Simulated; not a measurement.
Start of a relaxation of a free linear chain of Al atoms:

```yaml
crystal:
  lattice:
    - [11.00000, 0.00000, 0.00000]
    - [0.00000, 11.00000, 0.00000]
    - [0.00000, 0.00000, 5.00000]
  atoms:
    - { symbol: Al, position: [0.50000, 0.50000, 0.00000] }
    - { symbol: Al, position: [0.50000, 0.50000, 0.50000] }
```

Method: PBE (plane waves to 420 eV, PAW). Mesh 1×1×60. No spin polarisation, so a magnetic state wasn't tested. One-dimensional cell, images about 11 Å apart. A hypothetical model. Fermi–Dirac width 0.02 eV. Atoms and the period are free.

Problem. What does it relax into, and how much energy is released?

Solution. The free energy falls by 0.053 eV a period. Only the period changes: by symmetry no force acts on the atoms of a straight, evenly spaced chain, so this run doesn't test whether it would buckle into a zigzag or pair up.

```yaml
crystal:
  lattice:
    - [11.00000, 0.00000, 0.00000]
    - [0.00000, 11.00000, 0.00000]
    - [0.00000, 0.00000, 4.83708]
  atoms:
    - { symbol: Al, position: [0.50000, 0.50000, 0.00000] }
    - { symbol: Al, position: [0.50000, 0.50000, 0.50000] }
```
